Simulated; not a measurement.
## Response to strain in Cu3N

Consider Cu$_{3}$N (space group Pm-3m, No. 221; a = 3.7209 Å). Axes: x, y, z lie along the cube axes.

Strains are applied to the cell and any free atomic positions relax; under biaxial strain the out-of-plane vector relaxes too.

All numbers come from LDA, no SOC.

Candidates:
(a) biaxial strain +0.60 %, plane normal [001], relaxed out of plane
(b) biaxial strain +1.20 %, plane normal [001], relaxed out of plane
(c) biaxial strain +1.80 %, plane normal [001], relaxed out of plane

Notes on the quantities. energy relative to the base: free energy F.

Question: The base is the unstrained cell, relaxed with the same functional. How far above it in energy, in meV/atom, does each candidate lie?

Answer: (c) biaxial strain +1.80 %, plane normal [001], relaxed out of plane (+8.6 meV/atom), (b) biaxial strain +1.20 %, plane normal [001], relaxed out of plane (+3.9 meV/atom), (a) biaxial strain +0.60 %, plane normal [001], relaxed out of plane (+1.0 meV/atom)

No phonon test of stability was made. All final runs are without spin polarisation.
